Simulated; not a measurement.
## Zr, response to strain

The parent structure is Zr in the hcp (Mg type) structure (space group P6_3/mmc, No. 194; a = 3.2304 Å, c = 5.1788 Å; relaxed with 0.1 eV smearing). Axes: x lies along a and z along c of the hexagonal cell.

Strains are applied to the cell and any free atomic positions relax.

Level of theory: PBE, scalar-relativistic without spin-orbit coupling.

Candidates:
(a) isotropic strain +1.25 %
(b) tensor shear ε_xy = −2.07 %
(c) strain tensor (xx, yy, zz, yz, xz, xy) = (+0.71, −0.99, +0.16, −0.19, +1.07, −0.16) %
(d) strain tensor (xx, yy, zz, yz, xz, xy) = (+1.02, +2.16, +0.33, −0.24, −1.17, −0.29) %
(e) uniaxial strain ε_xx = +5.71 %

Notes on the quantities. energy relative to the base: free energy F.

Q: Order them by energy relative to the base, lowest first.

A: (c) strain tensor (xx, yy, zz, yz, xz, xy) = (+0.71, −0.99, +0.16, −0.19, +1.07, −0.16) % (+1.6 meV/atom), (b) tensor shear ε_xy = −2.07 % (+4.0 meV/atom), (a) isotropic strain +1.25 % (+9.3 meV/atom), (d) strain tensor (xx, yy, zz, yz, xz, xy) = (+1.02, +2.16, +0.33, −0.24, −1.17, −0.29) % (+10 meV/atom), (e) uniaxial strain ε_xx = +5.71 % (+28 meV/atom)

Whether these cells are dynamically stable was not tested. The final runs are not spin-polarised.
